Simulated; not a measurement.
Functionals compared on O on the 1x1 (110) surface of zinc-blende InP (cut with top plane In + P), one in a 2x1 cell, started at the site 'top P', in the program (plane waves, PAW). The structure was relaxed with PBE; the other rows are single points on it, each with its references at the same level. Cutoff 420 eV (500 eV for r2SCAN). The points keep PBE's geometry, so the relaxation of a polaron and the settling of charge on one site are left out. HSE06 used the coarser mesh 2x3x1.

Model: 21-atom slab, 8.9 Å thick at the start under the adsorbate (thin: gaps and levels are the slab's own), 3x4x1 mesh, Fermi-Dirac 0.01 eV, dipole correction, 8 atoms held, the rest relaxed; held to the start's symmetry, so lower structures may exist; spin-polarised, no spin-orbit, no U, no dispersion correction. The starting moment vanished. These notes are the PBE run's. r2SCAN: The program's check for a lower electronic state was not made. HSE06: The program's check for a lower electronic state was not made. Adsorption energies are against ½ O2(g). A negative adsorption energy means that the adsorbate is more stable on the surface than in its reference.

```json
[
 {"functional": "PBE", "adsorption energy (eV)": "-1.70", "magnetic moment of the cell (μB)": "0.00"},
 {"functional": "RPBE", "adsorption energy (eV)": "___", "magnetic moment of the cell (μB)": "0.00"},
 {"functional": "r2SCAN", "adsorption energy (eV)": "-1.66", "magnetic moment of the cell (μB)": "0.00"},
 {"functional": "HSE06", "adsorption energy (eV)": "-1.52", "magnetic moment of the cell (μB)": "0.00"}
]
```

Q: Complete the blanks.

A: 
- RPBE, adsorption energy (eV): -1.57

The program is a quantum-chemistry and plane-wave code.
